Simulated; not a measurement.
**Unnamed-code run on GaSb (F-43m, 2 atoms in the cell): self-consistent single point**

Level of theory: PBE, PAW files (plane waves; the unnamed code).

This input was run:

Unnamed-code input:
```yaml
# GaSb
crystal:
  lattice:
    - [0.00000000, 3.10849700, 3.10849700]
    - [3.10849700, 0.00000000, 3.10849700]
    - [3.10849700, 3.10849700, 0.00000000]
  atoms:
    - { symbol: Ga, position_ang: [0.00000000, 0.00000000, 0.00000000] }
    - { symbol: Sb, position_ang: [4.66274550, 4.66274550, 4.66274550] }
kpoints:
  mp_grid: { grid: [6, 6, 6] }
hamiltonian:
  xc: pbe
  pseudopotentials: { paw: { folder: ./paw }, kind: paw }
scf:
  occupations: { method: methfessel_paxton, width: 0.1 }
output:
  forces: true
  eigenvalues: true
  stress: true
```

The program printed (abridged):

```
WARN basis.ecutwfc = 420 eV, the default
WARN dft: RAYON_NUM_THREADS=1 ignored (pool sized by the plan → 1); use --threads N
Pseudopotentials: kind: paw
Pseudopotential: Ga, paw, valence charge 13
Pseudopotential: Sb, paw, valence charge 15
Crystal: 2 atoms, lattice volume = 60.073 Å³
Basis set: ecut = 420 eV, 1211 PW (Γ), exchange–correlation on 60×60×60 points (8 copies of the dense FFT grid, shifted against one another)
Bands: 18, of which v1, the nominal top of the filled ones, is band 14 counted from 1 (13 counted from 0)
Symmetry: 24 space group operations
Space group: F-43m (ITA 216), of the structure as read, at distance tolerance 3.9e-5 Å
k-points: 16 of 216 (time reversal used)
Initial density: superposition of atomic densities (chi_scale 0.1, normalization cell, long waves kept (reshape's long-wave potential 0.00 eV rms))
Initial wavefunctions: pseudopotential atomic-orbital guess
Eigensolver: davidson
Functional: x = pbe(κ = 0.804, μ = 0.2195149727645171), c = pbe(β = 0.06672455060314922)
SCF iter   1: F=—  HF=-10267.949521 eV  |F-HF|=—  |Δ(HF+E_count)|=         —  Δρ=3.10e-2  dr2=4.00e-1  ethr=3.10e-3  ⟨swp⟩=5.9  Hψ=1521  notcnv=0
all-band conjugate gradients solve this SCF's bands
preconditioner: auto → none
SCF iter   2: F=—  HF=-10267.903873 eV  |F-HF|=—  |Δ(HF+E_count)|=   4.56e-2  S|Δr|=    0.00e0  Δρ=1.42e-2  dr2=7.34e-2  ethr=1.43e-3  ⟨swp⟩=2.1  Hψ=480  notcnv=0
SCF iter   3: F=—  HF=-10267.910494 eV  |F-HF|=—  |Δ(HF+E_count)|=   6.62e-3  S|Δr|=    0.00e0  Δρ=5.78e-3  dr2=2.01e-2  ethr=2.62e-4  ⟨swp⟩=2.0  Hψ=496  notcnv=0
SCF iter   4: F=—  HF=-10267.900926 eV  |F-HF|=—  |Δ(HF+E_count)|=   9.57e-3  S|Δr|=    0.00e0  Δρ=8.12e-4  dr2=1.88e-4  ethr=7.17e-5  ⟨swp⟩=2.0  Hψ=495  notcnv=0
SCF iter   5: F=—  HF=-10267.901000 eV  |F-HF|=—  |Δ(HF+E_count)|=   7.47e-5  S|Δr|=    0.00e0  Δρ=3.41e-4  dr2=2.70e-5  ethr=6.72e-7  ⟨swp⟩=2.5  Hψ=517  notcnv=0
SCF iter   6: F=—  HF=-10267.901009 eV  |F-HF|=—  |Δ(HF+E_count)|=   8.64e-6  S|Δr|=    0.00e0  Δρ=4.07e-5  dr2=6.93e-7  ethr=9.63e-8  ⟨swp⟩=2.0  Hψ=514  notcnv=0
SCF iter   7: F=-10267.901009 eV  HF=-10267.901009 eV  |F-HF|=7.47e-8  |Δ(HF+E_count)|=   3.44e-8  S|Δr|=    0.00e0  Δρ=8.16e-6  dr2=3.69e-8  ethr=3.57e-10  ⟨swp⟩=6.9  Hψ=1554  notcnv=0
SCF 1 converged in 7 iterations: F = -10267.901009 eV  dr2 = 3.69e-8
SCF converged after 7 iterations
Stability not checked (fill_not_monotonic)
Free energy (F): -10267.901009 eV
Harris-Foulkes:  -10267.901009 eV  (|F-HF|=7.47e-8)
Internal energy: -10267.900665 eV  (E = F + TS)
E sigma→0 (E₀):  -10267.900923 eV
Entropy (-TS):   -0.000344 eV (-0.172 meV/atom)
Fermi energy:    7.234139 eV
Step filling:    the computed levels leave a gap of 0.0000 eV = 0.0 smearing widths
--- Per-component energies (eV) ---
  E_band       = -271.998442
  E_kinetic    = 274.090965
  E_local      = -3443.125936  (includes V_loc(G=0)·N_el)
  E_nonlocal   = 296.913799
  E_hartree    = 1755.272310
  E_xc         = -160.937867
  E_vxc        = -145.168834  (∫ρ·V_xc dr)
  E_paw        = -6535.905712  (= ΣΔE_a)
  E_vpaw       = -765.248217  (= ΣTr[D̂ρ^β])
  E_aug_tail   = -0.000084  (compensation charges beyond the density's cutoff)
  E_ewald      = -2454.208141
  E_smearing   = -0.000344  (= −TS)
  E_closure    = 0.000000  (closes the sum)
  Σ components = -10267.901009   (vs F -10267.901009, Δ=0.00e0)
--- Forces (eV/Å), atoms counted from 1 ---
  atom   1  Ga    -0.00000000    -0.00000000    -0.00000000
  atom   2  Sb     0.00000000     0.00000000     0.00000000
  max |Σ_I F_I| component: 2.55e-16 eV/Å
--- Stress (GPa, compression-positive) ---
        0.033449      -0.000000      -0.000000
        0.000000       0.033449       0.000000
       -0.000000       0.000000       0.033449
  P = ⅓ Tr σ = 0.0334 GPa (0.334 kbar)
  The stress holds the Pulay correction. Without it, at fixed plane waves, as pw.x and ABINIT print it: P = 0.0113 GPa
--- Band table (eV; the first three rows and the last of 16) ---
  k-point 0: bands = ["-21.4675", "-21.4675", "-21.4675", "-21.4522", "-21.4522", "-7.7064", "-7.7064", "-7.7064", "-7.6644", "-7.6644", "-3.9381", "6.9162", "7.2140", "7.2140", "7.2140", "10.0079", "10.0079", "10.0079"]
  k-point 1: bands = ["-21.4674", "-21.4669", "-21.4669", "-21.4520", "-21.4520", "-7.7123", "-7.7037", "-7.7037", "-7.6647", "-7.6647", "-3.6729", "4.5090", "6.8429", "6.8429", "8.0834", "10.5181", "10.5181", "11.0396"]
  k-point 2: bands = ["-21.4672", "-21.4658", "-21.4658", "-21.4517", "-21.4517", "-7.7238", "-7.6990", "-7.6990", "-7.6647", "-7.6647", "-2.9723", "2.1884", "6.3333", "6.3333", "7.7092", "10.9704", "10.9704", "13.4702"]
  k-point 15: bands = ["-21.4683", "-21.4645", "-21.4627", "-21.4528", "-21.4503", "-7.7409", "-7.6894", "-7.6863", "-7.6708", "-7.6636", "-1.6511", "0.7133", "4.2406", "4.4100", "9.7299", "10.0590", "13.1689", "13.1974"]
```

The run converged in 7 iterations.

The starting cell comes from a database of computed structures (which also holds hypothetical and non-ambient phases and stackings), without a prior relaxation at this level. Its lattice was rescaled by a random factor within 2.5 % of one. Spin-orbit coupling is off. The unnamed code's pressure includes its estimate of the finite-basis (Pulay) stress. The run gives no clean gap (levels at the Fermi energy touch, overlap or are partly filled at this smearing), which alone does not show that the compound is a metal.
